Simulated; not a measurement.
Relaxation of a defect at one site (no migration path or barrier is computed) in beta Ga2O3 strained by +1.5 % along x and y, z held: interstitial H, charge state +1. Method: PBE, PAW (plane waves to 420 eV).

Input file:

Input:
```yaml
crystal:
  lattice:
    - [12.64178803, 0.0, 0.0]
    - [0.0, 9.38901746, 0.0]
    - [-2.82449124, 0.0, 11.42038866]
  atoms:
    - { symbol: Ga, position: [0.0936913, -0.0050063, 0.4008461] }
    - { symbol: Ga, position: [0.0882997, -0.0004758, 0.8958751] }
    - { symbol: Ga, position: [0.0965951, 0.3399821, 0.3960115] }
    - { symbol: Ga, position: [0.0878465, 0.3327514, 0.8953878] }
    - { symbol: Ga, position: [0.0891436, 0.6657318, 0.3966696] }
    - { symbol: Ga, position: [0.088723, 0.6664844, 0.8963156] }
    - { symbol: Ga, position: [0.4137645, 0.1666668, 0.1023411] }
    - { symbol: Ga, position: [0.4106416, 0.1676178, 0.6039128] }
    - { symbol: Ga, position: [0.4109122, 0.5002294, 0.1033818] }
    - { symbol: Ga, position: [0.4107871, 0.5010645, 0.6040254] }
    - { symbol: Ga, position: [0.4110572, 0.8326393, 0.1040983] }
    - { symbol: Ga, position: [0.4109477, 0.834066, 0.6044736] }
    - { symbol: Ga, position: [0.1675101, 0.1649867, 0.16042] }
    - { symbol: Ga, position: [0.1574575, 0.1662038, 0.6594405] }
    - { symbol: Ga, position: [0.1573029, 0.4988773, 0.156868] }
    - { symbol: Ga, position: [0.1572951, 0.5002986, 0.6578315] }
    - { symbol: Ga, position: [0.1572108, 0.831673, 0.15753] }
    - { symbol: Ga, position: [0.1572098, 0.8320931, 0.6579952] }
    - { symbol: Ga, position: [0.3439421, -0.0011316, 0.3451397] }
    - { symbol: Ga, position: [0.3436302, 0.000137, 0.8435378] }
    - { symbol: Ga, position: [0.3440471, 0.3349346, 0.3444448] }
    - { symbol: Ga, position: [0.3435001, 0.3339275, 0.8426986] }
    - { symbol: Ga, position: [0.3427929, 0.6669154, 0.3434745] }
    - { symbol: Ga, position: [0.3432998, 0.6673654, 0.8437858] }
    - { symbol: O, position: [0.1555327, 0.0006807, 0.0558076] }
    - { symbol: O, position: [0.1591457, -0.0000187, 0.5560547] }
    - { symbol: O, position: [0.1553482, 0.3297838, 0.0553247] }
    - { symbol: O, position: [0.1593973, 0.332027, 0.5559696] }
    - { symbol: O, position: [0.1581237, 0.6655056, 0.0552074] }
    - { symbol: O, position: [0.1589509, 0.6663372, 0.5551088] }
    - { symbol: O, position: [0.340473, 0.1669613, 0.4448668] }
    - { symbol: O, position: [0.3406635, 0.1672165, 0.945134] }
    - { symbol: O, position: [0.3397664, 0.5009469, 0.4452808] }
    - { symbol: O, position: [0.3403453, 0.500041, 0.9451367] }
    - { symbol: O, position: [0.3401293, 0.8333725, 0.4457377] }
    - { symbol: O, position: [0.3406781, 0.833949, 0.9456535] }
    - { symbol: O, position: [0.1678253, 0.002253, 0.2812068] }
    - { symbol: O, position: [0.1738341, 0.0009882, 0.7836989] }
    - { symbol: O, position: [0.1788597, 0.3274187, 0.2880964] }
    - { symbol: O, position: [0.1733702, 0.3331037, 0.7832492] }
    - { symbol: O, position: [0.1737393, 0.6658083, 0.2830001] }
    - { symbol: O, position: [0.1739876, 0.6675837, 0.7833849] }
    - { symbol: O, position: [0.3294337, 0.1660479, 0.2168741] }
    - { symbol: O, position: [0.325819, 0.1672791, 0.7173363] }
    - { symbol: O, position: [0.3250565, 0.4981128, 0.2162078] }
    - { symbol: O, position: [0.3253401, 0.4999491, 0.7170941] }
    - { symbol: O, position: [0.3253384, 0.8326253, 0.2169694] }
    - { symbol: O, position: [0.3256354, 0.8339764, 0.7173765] }
    - { symbol: O, position: [0.4956109, -0.001095, 0.1281356] }
    - { symbol: O, position: [0.4945903, 0.0009646, 0.6277034] }
    - { symbol: O, position: [0.4957378, 0.3342144, 0.128172] }
    - { symbol: O, position: [0.4944978, 0.3343552, 0.6275738] }
    - { symbol: O, position: [0.4953695, 0.6663307, 0.1280662] }
    - { symbol: O, position: [0.4949536, 0.6674832, 0.6280256] }
    - { symbol: O, position: [0.0061981, 0.1647655, 0.365972] }
    - { symbol: O, position: [0.0040507, 0.1659715, 0.8734351] }
    - { symbol: O, position: [0.0054611, 0.4986512, 0.3718977] }
    - { symbol: O, position: [0.0044667, 0.4996518, 0.8721733] }
    - { symbol: O, position: [0.0052615, 0.8329658, 0.3717915] }
    - { symbol: O, position: [0.0045786, 0.8329316, 0.8722111] }
    - { symbol: Ga, position: [0.5875452, 0.167102, 0.3973126] }
    - { symbol: Ga, position: [0.5894351, 0.1670401, 0.8966179] }
    - { symbol: Ga, position: [0.588872, 0.5007265, 0.3968089] }
    - { symbol: Ga, position: [0.5891806, 0.5004007, 0.8964037] }
    - { symbol: Ga, position: [0.5887823, 0.8332419, 0.3962248] }
    - { symbol: Ga, position: [0.5891189, 0.8335612, 0.8959363] }
    - { symbol: Ga, position: [0.9005107, -0.0089841, 0.097961] }
    - { symbol: Ga, position: [0.9117769, 0.000251, 0.6043095] }
    - { symbol: Ga, position: [0.9051171, 0.3389132, 0.1010446] }
    - { symbol: Ga, position: [0.9122421, 0.3335787, 0.6046664] }
    - { symbol: Ga, position: [0.9101342, 0.6647026, 0.1032891] }
    - { symbol: Ga, position: [0.9116081, 0.6671161, 0.6037805] }
    - { symbol: Ga, position: [0.6560941, -0.001299, 0.1567404] }
    - { symbol: Ga, position: [0.6559563, 0.0007726, 0.6562328] }
    - { symbol: Ga, position: [0.6560629, 0.3342574, 0.1572659] }
    - { symbol: Ga, position: [0.6560104, 0.3345714, 0.6573281] }
    - { symbol: Ga, position: [0.6569478, 0.6664715, 0.1566595] }
    - { symbol: Ga, position: [0.6564141, 0.6677527, 0.656107] }
    - { symbol: Ga, position: [0.8324028, 0.1613057, 0.3383651] }
    - { symbol: Ga, position: [0.8423927, 0.1653824, 0.8394361] }
    - { symbol: Ga, position: [0.8427155, 0.4999758, 0.3436704] }
    - { symbol: Ga, position: [0.8427103, 0.49976, 0.8410583] }
    - { symbol: Ga, position: [0.8427965, 0.8321999, 0.3432459] }
    - { symbol: Ga, position: [0.8425958, 0.8310574, 0.8412904] }
    - { symbol: O, position: [0.6600082, 0.1663781, 0.0556219] }
    - { symbol: O, position: [0.659162, 0.1679844, 0.5551086] }
    - { symbol: O, position: [0.6604143, 0.4999794, 0.0549168] }
    - { symbol: O, position: [0.6594811, 0.50088, 0.5551365] }
    - { symbol: O, position: [0.6604234, 0.8331599, 0.0547021] }
    - { symbol: O, position: [0.6592577, 0.8343659, 0.5546342] }
    - { symbol: O, position: [0.8431194, 0.0006396, 0.4449509] }
    - { symbol: O, position: [0.840761, -0.0007617, 0.9433352] }
    - { symbol: O, position: [0.8435897, 0.3321022, 0.4454635] }
    - { symbol: O, position: [0.8403453, 0.3311962, 0.9433746] }
    - { symbol: O, position: [0.8416276, 0.6664326, 0.4451344] }
    - { symbol: O, position: [0.8408736, 0.6654039, 0.9447055] }
    - { symbol: O, position: [0.6732526, 0.1661171, 0.284047] }
    - { symbol: O, position: [0.6743861, 0.1667688, 0.7829897] }
    - { symbol: O, position: [0.6743892, 0.4989659, 0.2838476] }
    - { symbol: O, position: [0.6746157, 0.4992552, 0.7830068] }
    - { symbol: O, position: [0.6743147, 0.8322466, 0.2833256] }
    - { symbol: O, position: [0.6743299, 0.8333651, 0.7826957] }
    - { symbol: O, position: [0.8235225, -0.0048841, 0.2170317] }
    - { symbol: O, position: [0.8261174, 0.0010664, 0.7165743] }
    - { symbol: O, position: [0.82865, 0.3278042, 0.2207693] }
    - { symbol: O, position: [0.8267179, 0.3334586, 0.7171253] }
    - { symbol: O, position: [0.8258628, 0.6647505, 0.2170889] }
    - { symbol: O, position: [0.8259531, 0.6678488, 0.7165304] }
    - { symbol: O, position: [0.9931648, 0.1643862, 0.1440612] }
    - { symbol: O, position: [0.9957922, 0.1667418, 0.6276207] }
    - { symbol: O, position: [0.9944181, 0.4981879, 0.1278791] }
    - { symbol: O, position: [0.9956022, 0.5004424, 0.6284908] }
    - { symbol: O, position: [0.9944854, 0.8312762, 0.1281557] }
    - { symbol: O, position: [0.9954759, 0.8336899, 0.6281053] }
    - { symbol: O, position: [0.5046281, -0.0002691, 0.3718515] }
    - { symbol: O, position: [0.5053646, 0.0004657, 0.8724188] }
    - { symbol: O, position: [0.5045414, 0.3343417, 0.371908] }
    - { symbol: O, position: [0.5053328, 0.3336802, 0.8724045] }
    - { symbol: O, position: [0.5043716, 0.6669215, 0.3718815] }
    - { symbol: O, position: [0.5050318, 0.666969, 0.8723067] }
    - { symbol: H, position: [-0.0051513, 0.1738487, 0.2381421] }
  symmetry: { detect: false }
basis:
  ecutwfc: 420
  ecutrho_ratio: 4
  xc_grid: 2
kpoints:
  mp_grid: { grid: [1, 1, 1] }
hamiltonian:
  xc: pbe
  dispersion: none
  pseudopotentials: { kind: paw }
total_charge: 1
scf:
  occupations: { method: fermi_dirac, width: 0.01 }
  n_extra_bands: 34
  lower_state_search: "off"
relax:
  f_tol: 0.025
  max_steps: 70
  adjacent_minimum: "off"
  escape_saddle: false
output:
  forces: true
```

What the program printed (shortened: later set-up and iteration lines, positions, band rows cut):

```
Relaxation: its limit of steps is 70 (relax.max_steps)
WARN dft: RAYON_NUM_THREADS=4 ignored (pool sized by the plan → 4); use --threads N
Pseudopotentials: kind: paw
Pseudopotential: Ga, paw, valence charge 13
Pseudopotential: O, paw, valence charge 6
Pseudopotential: H, paw, valence charge 1
Functional definition: PBE
Crystal: 121 atoms, lattice volume = 1355.531 Å³
Basis set: ecut = 420 eV, 26499 PW (Γ), exchange–correlation on 180×128×160 points (8 copies of the dense FFT grid, shifted against one another)
Bands: 562, of which v1, the nominal top of the filled ones, is band 528 counted from 1 (527 counted from 0)
Symmetry: 1 space group operations
k-points: 1
Initial density: superposition of atomic densities (neutral atoms scaled as one to the charged cell's electrons …
Initial wavefunctions: pseudopotential atomic-orbital guess
Eigensolver: davidson (1 slots, one band per worker (no LLC map))
Functional: x = pbe(κ = 0.804, μ = 0.2195149727645171), c = pbe(β = 0.06672455060314922)
SCF iter   1: F=—  HF=-222503.839749 eV  |F-HF|=—  |Δ(HF+E_count)|=         —  Δρ=5.00e-3  dr2=1.72e-1  ethr=1.77e-3  ⟨swp⟩=6.0  Hψ=2003  notcnv=0  defer=24
all-band conjugate gradients solve this SCF's bands
preconditioner: auto → Resta (q_TF=auto, 2.617 Å⁻¹)
SCF iter   2: F=—  HF=-222503.798946 eV  |F-HF|=—  |Δ(HF+E_count)|=   4.08e-2  Δρ=1.87e-3  dr2=2.91e-2  ethr=1.63e-5  ⟨swp⟩=2.0  Hψ=1237  notcnv=0  defer=28
SCF iter   3: F=—  HF=-222503.791106 eV  |F-HF|=—  |Δ(HF+E_count)|=   7.84e-3  Δρ=6.94e-4  dr2=6.67e-3  ethr=2.76e-6  ⟨swp⟩=2.0  Hψ=996  notcnv=0  defer=28
SCF iter   4: F=—  HF=-222503.792784 eV  |F-HF|=—  |Δ(HF+E_count)|=   1.68e-3  Δρ=2.49e-4  dr2=8.57e-4  ethr=6.31e-7  ⟨swp⟩=2.0  Hψ=996  notcnv=0  defer=28
SCF iter   5: F=—  HF=-222503.793157 eV  |F-HF|=—  |Δ(HF+E_count)|=   3.74e-4  Δρ=1.40e-4  dr2=2.76e-4  ethr=8.11e-8  ⟨swp⟩=2.0  Hψ=1062  notcnv=0  defer=28
SCF iter   6: F=-222503.793150 eV  HF=-222503.793142 eV  |F-HF|=7.92e-6  |Δ(HF+E_count)|=   1.57e-5  Δρ=2.75e-5  dr2=1.52e-5  ethr=1.48e-9  ⟨swp⟩=3.0  Hψ=2174  notcnv=0
SCF 1 converged in 6 iterations: F = -222503.793150 eV  dr2 = 1.52e-5
relax step   1: F+E_penalty+E_count = -222503.79314962 eV  Δ(F+E_penalty+E_count) = +0.000e0 eV  max|allowed force component| = 1.238e0 eV/Å  Δτ_max = 0.0000 Å  (6 SCF iters, dr2 threshold 1.56e-5 eV, accepted)
density extrapolation: transplant  |δρ|_rms = 8.383e-2 e/Å³  SAD shift = 1.147e-1 e/Å³
SCF 2 converged in 6 iterations: F = -222504.124378 eV  dr2 = 2.01e-5
relax step   2: F+E_penalty+E_count = -222504.12437802 eV  Δ(F+E_penalty+E_count) = -3.312e-1 eV  max|allowed force component| = 5.983e-1 eV/Å  Δτ_max = 0.0824 Å  (6 SCF iters, dr2 threshold 9.58e-5 eV, accepted)
density extrapolation: transplant  |δρ|_rms = 8.384e-2 e/Å³  SAD shift = 7.834e-2 e/Å³
SCF 3 converged in 6 iterations: F = -222504.208217 eV  dr2 = 1.01e-5
relax step   3: F+E_penalty+E_count = -222504.20821708 eV  Δ(F+E_penalty+E_count) = -8.384e-2 eV  max|allowed force component| = 1.854e-1 eV/Å  Δτ_max = 0.0373 Å  (6 SCF iters, dr2 threshold 2.24e-5 eV, accepted)
density extrapolation: transplant  |δρ|_rms = 8.385e-2 e/Å³  SAD shift = 1.000e-1 e/Å³
SCF 4 converged in 7 iterations: F = -222504.235884 eV  dr2 = 6.50e-7
relax step   4: F+E_penalty+E_count = -222504.23588384 eV  Δ(F+E_penalty+E_count) = -2.767e-2 eV  max|allowed force component| = 4.461e-2 eV/Å  Δτ_max = 0.0353 Å  (7 SCF iters, dr2 threshold 3.30e-6 eV, accepted)
density extrapolation: transplant  |δρ|_rms = 8.386e-2 e/Å³  SAD shift = 2.188e-2 e/Å³
SCF 5 converged in 7 iterations: F = -222504.237479 eV  dr2 = 3.08e-8
relax step   5: F+E_penalty+E_count = -222504.23747861 eV  Δ(F+E_penalty+E_count) = -1.595e-3 eV  max|allowed force component| = 1.022e-2 eV/Å  Δτ_max = 0.0092 Å  (7 SCF iters, accepted)
SCF converged after 7 iterations
Free energy (F): -222504.237479 eV
Harris-Foulkes:  -222504.237479 eV  (|F-HF|=1.02e-9)
Internal energy: -222504.237479 eV  (E = F + TS)
E sigma→0 (E₀):  -222504.237479 eV
Fermi energy:    8.119602 eV
--- Per-component energies (eV) ---
  E_band       = -2145.189371
  E_kinetic    = 18125.575359
  E_local      = -112881.398505  (includes V_loc(G=0)·N_el)
  E_nonlocal   = 24237.793450
  E_hartree    = 50445.486192
  E_xc         = -8507.985771
  E_vxc        = -9426.244057  (∫ρ·V_xc dr)
  E_paw        = -107307.746792  (= ΣΔE_a)
  E_vpaw       = -23092.055240  (= ΣTr[D̂ρ^β])
  E_aug_tail   = 0.171730  (compensation charges beyond the density's cutoff)
  E_ewald      = -86616.133141
  E_smearing   = -0.000000  (= −TS)
  E_closure    = -0.000000  (closes the sum)
  E_deformation_potential = 15.960720  (in the stress; not in F)
  Σ components = -222504.237479   (vs F -222504.237479, Δ=0.00e0)
  [band-id]    e_kinetic+e_local+e_nonlocal+2·e_hartree+e_vxc+e_vpaw+e_augmentation_tail = -2145.184879   (vs E_band -2145.189371, Δ=4.49e-3)
--- Forces (eV/Å), atoms counted from 1 ---
  atom   1  Ga     0.00224560     0.00044635    -0.00256080
  atom   2  Ga     0.00513672     0.00256913     0.00504613
  atom   3  Ga     0.00210317    -0.00043851    -0.00140241
  atom   4  Ga     0.00361413    -0.00242431     0.00476214
  atom   5  Ga     0.00086843    -0.00254960    -0.00401926
  atom   6  Ga     0.00087586     0.00067833     0.00235240
  atom   7  Ga    -0.00535261     0.00118621     0.00103546
  atom   8  Ga    -0.00216340     0.00018500    -0.00136639
  atom   9  Ga     0.00035855    -0.00241899    -0.00141075
  atom  10  Ga    -0.00023817    -0.00425820     0.00031468
  atom  11  Ga    -0.00212988     0.00298912    -0.00063765
  atom  12  Ga    -0.00054694     0.00274336    -0.00117006
  atom  13  Ga     0.00135464     0.00104362     0.00419512
  atom  14  Ga     0.00480327    -0.00015332    -0.00178554
  atom  15  Ga    -0.00162738    -0.00760353     0.00270136
  atom  16  Ga     0.00374208    -0.00328439     0.00097914
  atom  17  Ga     0.00412856     0.00703957     0.00265341
  atom  18  Ga     0.00491913     0.00267511     0.00120719
  atom  19  Ga    -0.00408980     0.00349931    -0.00284884
  atom  20  Ga     0.00276612     0.00402614     0.00446962
  atom  21  Ga    -0.00390611    -0.00578565    -0.00183192
  atom  22  Ga     0.00359266    -0.00326807     0.00369473
  atom  23  Ga    -0.00393205     0.00135036    -0.00065256
  atom  24  Ga     0.00195270     0.00000293     0.00471618
  atom  25  O     -0.00087865    -0.00548340    -0.00518136
  atom  26  O     -0.00132847    -0.00470105     0.00330565
  atom  27  O      0.00027134     0.00680850    -0.00835462
  atom  28  O     -0.00138632     0.00275710     0.00509046
  atom  29  O     -0.00120856    -0.00042031    -0.00114017
  atom  30  O     -0.00136980     0.00110051    -0.00122218
  atom  31  O      0.00041723    -0.00054925     0.00184120
  atom  32  O     -0.00145576    -0.00045188    -0.00102460
  atom  33  O      0.00052898     0.00351584    -0.00041426
  atom  34  O     -0.00212858     0.00186214    -0.00016127
  atom  35  O      0.00026390    -0.00383822     0.00206167
  atom  36  O     -0.00032160    -0.00094543    -0.00179213
  atom  37  O     -0.00084294    -0.00350260     0.00524740
  atom  38  O     -0.00099888    -0.00120294    -0.00259377
  atom  39  O      0.00139786     0.00146471     0.00305014
  atom  40  O     -0.00135800     0.00201668    -0.00110326
  atom  41  O     -0.00096243     0.00063995     0.00123569
  atom  42  O     -0.00091257     0.00003817    -0.00141379
  atom  43  O      0.00116598     0.00081574     0.00048095
  atom  44  O     -0.00176045    -0.00001580    -0.00242463
  atom  45  O      0.00105267     0.00214525     0.00033989
  atom  46  O     -0.00228771     0.00116762    -0.00231113
  atom  47  O      0.00023063    -0.00129381    -0.00035173
  atom  48  O     -0.00253105    -0.00227652    -0.00180540
  atom  49  O      0.00395291    -0.00385050     0.00134756
  atom  50  O      0.00318355    -0.00286291     0.00077852
  atom  51  O      0.00353022     0.00331149     0.00104405
  atom  52  O      0.00262831     0.00268348    -0.00004003
  atom  53  O      0.00165430     0.00029351     0.00124508
  atom  54  O      0.00214767    -0.00032279     0.00025937
  atom  55  O      0.00726241    -0.00046823    -0.00230062
  atom  56  O     -0.00096528    -0.00029828    -0.00312637
  atom  57  O     -0.00356702     0.00693398     0.00102797
  atom  58  O     -0.00168012     0.00377673    -0.00143958
  atom  59  O     -0.00321859    -0.00487668     0.00117458
  atom  60  O     -0.00314476    -0.00255078    -0.00117948
  atom  61  Ga    -0.00206106    -0.00011199    -0.00106773
  atom  62  Ga    -0.00113732    -0.00050319     0.00005999
  atom  63  Ga    -0.00090196    -0.00358945    -0.00283000
  atom  64  Ga    -0.00138078    -0.00065227     0.00131084
  atom  65  Ga    -0.00271703     0.00235646    -0.00211130
  atom  66  Ga    -0.00260749     0.00228504     0.00017056
  atom  67  Ga     0.00485616     0.00093426    -0.00020385
  atom  68  Ga    -0.00017201     0.00260264    -0.00059266
  atom  69  Ga    -0.00226244     0.00213733    -0.00208443
  atom  70  Ga    -0.00098525    -0.00302876    -0.00278806
  atom  71  Ga    -0.00064672    -0.00079843     0.00107726
  atom  72  Ga    -0.00004584    -0.00163237     0.00127289
  atom  73  Ga    -0.00225253     0.00595238    -0.00433029
  atom  74  Ga    -0.00514288     0.00181164     0.00223323
  atom  75  Ga     0.00056840    -0.00201291    -0.00501394
  atom  76  Ga    -0.00421421    -0.00309165     0.00196700
  atom  77  Ga    -0.00088108    -0.00215242    -0.00406774
  atom  78  Ga    -0.00369968    -0.00123069     0.00316708
  atom  79  Ga     0.00321272     0.00141050    -0.00020062
  atom  80  Ga    -0.00031882     0.00235282     0.00282244
  atom  81  Ga     0.00145853    -0.00478367    -0.00484268
  atom  82  Ga    -0.00259102    -0.00123376     0.00248191
  atom  83  Ga     0.00036645     0.00120432    -0.00361942
  atom  84  Ga    -0.00159933     0.00071633     0.00116311
  atom  85  O      0.00044729    -0.00117205     0.00301314
  atom  86  O      0.00204016    -0.00022018    -0.00167162
  atom  87  O      0.00014605     0.00211737     0.00076358
  atom  88  O      0.00107711     0.00257123    -0.00099040
  atom  89  O      0.00059632    -0.00060449     0.00126331
  atom  90  O      0.00071118    -0.00267639    -0.00248750
  atom  91  O     -0.00063718    -0.00284971     0.00012264
  atom  92  O     -0.00029780    -0.00304416     0.00142907
  atom  93  O      0.00000002     0.00012435     0.00429221
  atom  94  O      0.00039837     0.00275211    -0.00219129
  atom  95  O     -0.00055023     0.00124728     0.00433774
  atom  96  O      0.00037029     0.00045688    -0.00167935
  atom  97  O      0.00338105    -0.00135560     0.00488513
  atom  98  O      0.00417768     0.00051194    -0.00081715
  atom  99  O      0.00008719     0.00098584     0.00478853
  atom 100  O      0.00476358     0.00180480    -0.00095187
  atom 101  O      0.00079204    -0.00144295     0.00494858
  atom 102  O      0.00514441     0.00008993    -0.00198405
  atom 103  O     -0.00012072    -0.00241175     0.00305170
  atom 104  O      0.00069571    -0.00241180    -0.00134892
  atom 105  O     -0.00356968     0.00443777     0.00517747
  atom 106  O      0.00071765     0.00106081    -0.00206614
  atom 107  O     -0.00237701     0.00160813     0.00109370
  atom 108  O      0.00151295    -0.00080057    -0.00395832
  atom 109  O      0.00160313    -0.00267524    -0.00978104
  atom 110  O     -0.00226394    -0.00073392    -0.00151205
  atom 111  O      0.00067037     0.00270040    -0.00117612
  atom 112  O     -0.00146323     0.00164247    -0.00083720
  atom 113  O     -0.00407004    -0.00071267    -0.00213408
  atom 114  O     -0.00170940    -0.00095717    -0.00061446
  atom 115  O      0.00442617    -0.00251088     0.00136403
  atom 116  O     -0.00019586    -0.00109039    -0.00048204
  atom 117  O      0.00334745     0.00201911     0.00114476
  atom 118  O      0.00049275     0.00152199    -0.00094179
  atom 119  O      0.00195912     0.00025385     0.00142778
  atom 120  O     -0.00080223    -0.00018054    -0.00102214
  atom 121  H     -0.01021995     0.00133192     0.00299750
  max |Σ_I F_I| component: 1.87e-5 eV/Å
--- Band table ---
  band table: none
--- Relaxed structure (5 steps of the walk, 5 accepted, 0 SCFs on fresh bases) ---
  F+E_penalty+E_count = -222504.23747861 eV   max|allowed force component| = 1.022e-2 eV/Å
```
